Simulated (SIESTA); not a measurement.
# SIESTA run on FeTe2 (Pnnm, 6 atoms in the cell): self-consistent single point

Computed with GGA PBEsol, numerical atomic orbitals DZP, PseudoDojo PBEsol standard norm-conserving potentials (rewritten from UPF to PSML) in SIESTA.

The input file:

```
# files in the folder: Fe.psml Te.psml (PseudoDojo PBEsol standard)
SystemName  FeTe2
SystemLabel fete2

NumberOfAtoms                6
NumberOfSpecies              2
%block ChemicalSpeciesLabel
  1 26 Fe
  2 52 Te
%endblock ChemicalSpeciesLabel
LatticeConstant              1.0 Bohr
%block LatticeVectors
     9.909818284    0.000000000    0.000000000
     0.000000000   11.797125559    0.000000000
     0.000000000    0.000000000    7.321668281
%endblock LatticeVectors
AtomicCoordinatesFormat      Fractional
%block AtomicCoordinatesAndAtomicSpecies
     0.000000000    0.000000000    0.000000000  1
     0.500000000    0.500000000    0.500000000  1
     0.224330000    0.362790000    0.000000000  2
     0.775670000    0.637210000    0.000000000  2
     0.724330000    0.137210000    0.500000000  2
     0.275670000    0.862790000    0.500000000  2
%endblock AtomicCoordinatesAndAtomicSpecies

XC.functional                GGA
XC.authors                   PBEsol
PAO.BasisSize                DZP
PAO.EnergyShift              0.01 Ry
MeshCutoff                   400 Ry
%block kgrid.MonkhorstPack
    3   0   0  0.0
    0   3   0  0.0
    0   0   4  0.0
%endblock kgrid.MonkhorstPack
OccupationFunction           FD
ElectronicTemperature        1160.45 K

MaxSCFIterations             150
SCF.Mixer.Method             Pulay
SCF.Mixer.Weight             0.25
SCF.Mixer.History            8
SCF.DM.Tolerance             1.0E-04
Diag.ParallelOverK           true
WriteForces                  true
Charge.Mulliken              end
```

The program printed (abridged):

```
reinit: Reading from file input.fdf

reinit: System Name: FeTe2
reinit: System Label: fete2

coor:   Atomic-coordinates input format  =     Fractional

siesta: Atomic coordinates (Bohr) and species
siesta:      0.00000   0.00000   0.00000  1        1
siesta:      4.95491   5.89856   3.66083  1        2
siesta:      2.22307   4.27988   0.00000  2        3
siesta:      7.68675   7.51725   0.00000  2        4
siesta:      7.17798   1.61868   3.66083  2        5
siesta:      2.73184  10.17844   3.66083  2        6

siesta: System type = bulk

initatomlists: Number of atoms, orbitals, and projectors:      6   110   168

siesta: ******************** Simulation parameters ****************************
redata: Spin configuration                          = none
redata: Time-Reversal Symmetry                      = T
redata: Number of Atomic Species                    =        2
redata: Mesh Cutoff                                 =   400.0000 Ry
redata: Net charge of the system                    =     0.0000 |e|
redata: Min. number of SCF Iter                     =        0
redata: Max. number of SCF Iter                     =      150
redata: SCF convergence failure will abort job
redata: SCF mix quantity                            = Hamiltonian
redata: Mix DM or H after convergence               =   F
redata: Recompute H after scf cycle                 =   F
redata: Mix DM in first SCF step                    =   T
redata: No kicks to SCF
redata: DM Mixing Weight for Kicks                  =     0.5000
redata: Require Harris convergence for SCF          =   F
redata: Harris energy tolerance for SCF             =     0.000100 eV
redata: Require DM convergence for SCF              =   T
redata: DM tolerance for SCF                        =     0.000100
redata: Require EDM convergence for SCF             =   F
redata: EDM tolerance for SCF                       =     0.001000 eV
   [... lines left out ...]
diag: Parallel distribution                         =     1 x     1
diag: Used triangular part                          = Lower
diag: Absolute tolerance                            =  0.100E-15
diag: Orthogonalization factor                      =  0.100E-05
diag: Memory factor                                 =  1.0000

superc: Internal auxiliary supercell:     5 x     5 x     5  =     125
superc: Number of atoms, orbitals, and projectors:    750  13750  21000

                        Single-point calculation

superc: Internal auxiliary supercell:     5 x     5 x     5  =     125
superc: Number of atoms, orbitals, and projectors:    750  13750  21000

outcell: Unit cell vectors (Ang):
        5.244050    0.000000    0.000000
        0.000000    6.242770    0.000000
        0.000000    0.000000    3.874460

outcell: Cell vector modules (Ang)   :    5.244050    6.242770    3.874460
outcell: Cell angles (23,13,12) (deg):     90.0000     90.0000     90.0000
outcell: Cell volume (Ang**3)        :    126.8397
new_DM -- step:     1
Initializing Density Matrix...

Attempting to read DM from file... Failed...
DM filled with atomic data:

InitMesh: MESH = 64 x 80 x 48 = 245760
InitMesh: Mesh cutoff (required, used) =   400.000   411.650 Ry

stepf: Fermi-Dirac step function
        iscf     Eharris(eV)        E_KS(eV)     FreeEng(eV)     dDmax    Ef(eV) dHmax(eV)
   scf:    1   -18154.676095   -18182.613868   -18182.634869  1.733882 -2.226192 17.311048
   scf:    2   -18072.967426   -18164.167785   -18164.234969  0.499674 -4.130057 24.468077
   scf:    3   -18195.862935   -18194.895135   -18194.926545  0.340035 -3.105423  1.863689
   scf:    4   -18195.394543   -18195.234651   -18195.283621  0.136412 -3.342608  0.271701
   scf:    5   -18195.245098   -18195.241437   -18195.290188  0.005886 -3.325564  0.054436
   scf:    6   -18195.241608   -18195.241812   -18195.291744  0.005273 -3.327553  0.035995
   scf:    7   -18195.240037   -18195.241122   -18195.291672  0.001224 -3.322013  0.061495
   scf:    8   -18195.241313   -18195.241289   -18195.291855  0.000809 -3.324402  0.005074
   scf:    9   -18195.241277   -18195.241283   -18195.291856  0.000078 -3.324525  0.003671
   scf:   10   -18195.241279   -18195.241281   -18195.291857  0.000039 -3.324587  0.000964
SCF Convergence by DM+H criterion
max |DM_out - DM_in|         :     0.0000391384
max |H_out - H_in|      (eV) :     0.0009636966
SCF cycle converged after 10 iterations

Using DM_out to compute the final energy and forces

siesta: E_KS(eV) =           -18195.2413

siesta: E_KS - E_eggbox =    -18195.2413

siesta: Atomic forces (eV/Ang):
     1    0.000000    0.000000   -0.000000
     2    0.000000   -0.000000   -0.000000
     3    0.410997   -0.413648    0.000000
     4   -0.410997    0.413648    0.000000
     5    0.411004    0.413640    0.000000
     6   -0.411004   -0.413640    0.000000
   Tot   -0.000000   -0.000000    0.000000
   Max    0.413648
   Res    0.274883    sqrt( Sum f_i^2 / 3N )
   Max    0.413648    constrained

Stress tensor Voigt[x,y,z,yz,xz,xy] (kbar):       22.21       41.68       55.43        0.00       -0.00        0.00
(Free)E + p*V (eV/cell)   -18198.4405
Target enthalpy (eV/cell)   -18195.2919

siesta: Program's energy decomposition (eV):
siesta: Ebs     =     -2990.237583
siesta: Eions   =     22240.784260
siesta: Ena     =      1823.994399
siesta: Ekin    =      9325.776893
siesta: Enl     =     -3607.295896
siesta: Eso     =         0.000000
siesta: Edftu   =         0.000000
siesta: DEna    =       107.886167
siesta: DUscf   =         2.637717
siesta: DUext   =         0.000000
siesta: Ex      =     -3385.441779
siesta: Ec      =      -222.014522
siesta: Exc     =     -3607.456301
siesta: Eharris =    -18195.241279
siesta: Etot    =    -18195.241281
siesta: FreeEng =    -18195.291857

siesta: Atomic forces (eV/Ang):
siesta:      1    0.000000    0.000000   -0.000000
siesta:      2    0.000000   -0.000000   -0.000000
siesta:      3    0.410997   -0.413648    0.000000
siesta:      4   -0.410997    0.413648    0.000000
siesta:      5    0.411004    0.413640    0.000000
siesta:      6   -0.411004   -0.413640    0.000000
siesta: ----------------------------------------
siesta:    Tot   -0.000000   -0.000000    0.000000

siesta: Stress tensor (static) (eV/Ang**3):
siesta:     0.013864    0.000000   -0.000000
siesta:     0.000000    0.026012    0.000000
siesta:    -0.000000    0.000000    0.034595

   [... lines left out ...]
siesta: Cell volume =        126.839739 Ang**3
siesta:         -39.77174852        -33.93478128  kBar
   [... lines left out ...]
              0.332   1.357   1.461   1.687   1.145   1.510  -0.105  -0.114

             -0.144  -0.088  -0.096

Species: Te
Atom  Qatom  Qorb
               5s      5s      5py     5pz     5px     5py     5pz     5px
               4dxy    4dyz    4dz2    4dxz    4dx2-y2 5dxy    5dyz    5dz2
               5dxz    5dx2-y2
   3 16.111   1.507   0.162   1.141   1.259   1.160   0.088   0.083   0.041
              2.005   2.004   2.003   2.004   2.004   0.152   0.132   0.120

              0.123   0.123
   4 16.111   1.507   0.162   1.141   1.259   1.160   0.088   0.083   0.041
              2.005   2.004   2.003   2.004   2.004   0.152   0.132   0.120

              0.123   0.123
   5 16.111   1.507   0.162   1.141   1.259   1.160   0.088   0.083   0.041
              2.005   2.004   2.003   2.004   2.004   0.152   0.132   0.120

              0.123   0.123
   6 16.111   1.507   0.162   1.141   1.259   1.160   0.088   0.083   0.041
              2.005   2.004   2.003   2.004   2.004   0.152   0.132   0.120

              0.123   0.123

mulliken: Qtot =       96.000

Mulliken Atomic Populations:
Atom #   charge [q] valence [e]  Species
     1     0.222327   15.777673  Fe
     2     0.222322   15.777678  Fe
     3    -0.111162   16.111162  Te
     4    -0.111162   16.111162  Te
     5    -0.111162   16.111162  Te
     6    -0.111162   16.111162  Te
 Total    -0.000000
```

The run converged in 10 iterations.

The starting cell comes from a database of computed structures (which also holds hypothetical and non-ambient phases and stackings), without a prior relaxation at this level. Spin polarisation is off, so a magnetic state, if there is one, cannot be reached. Values carry the incompleteness of an atom-centred basis. With a pressure of about -4 GPa the cell is away from its equilibrium volume at this level.
